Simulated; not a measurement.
Base system: Fe in the hcp (Mg type) structure (space group P6_3/mmc, No. 194; non-magnetic; a cell from a computed database, its experimental status unchecked).

```yaml
crystal:
  lattice:
    - [2.42886, 0.00000, 0.00000]
    - [-1.21443, 2.10346, 0.00000]
    - [0.00000, 0.00000, 3.84158]
  atoms:
    - { symbol: Fe, position: [0.33333, 0.66667, 0.25000] }
    - { symbol: Fe, position: [0.66667, 0.33333, 0.75000] }
```

Cartesian axes are those of the cell as printed.

Method: Kohn–Sham DFT with the PBEsol functional, run with PAW and 420 eV plane waves, spin-orbit coupling left out.

Before the change:

| Property | Result |
|---|---|
| Shortest interatomic distance | 2.378 Å |

The change: a free-standing slab of 3 layers (3 atoms, 1 a layer) is cut normal to the z axis, with 15 Å of vacuum and the in-plane cell held at bulk.

Q: What happens to the excess energy per area of both faces?

A: The excess energy per area of both faces (slab less bulk energy over the cell's area: twice a surface energy) comes out as 6.6 J/m² (uncertain by up to 0.09 J/m²).

Q: How does this affect the shortest interatomic distance?

A: The shortest interatomic distance falls by 0.0497 Å, from 2.378 Å to 2.329 Å.

Q: What happens to the change of the spacing d12 from its bulk value of 1.921 Å?

A: The change of the spacing d12 from its bulk value of 1.921 Å amounts to -3.2 %.

Slab and bulk use different k-meshes, which limits the precision of the excess energy. Whether these cells are dynamically stable was not tested. Starting moments died away, wholly or in part, for the base; another magnetic solution may exist. The final runs are not spin-polarised, and no moments were tried on the slab, though thin iron slabs are likely to be magnetic: its excess energy and distances hold for the non-magnetic state only. This is not the structure that Fe has at room temperature and ambient pressure.
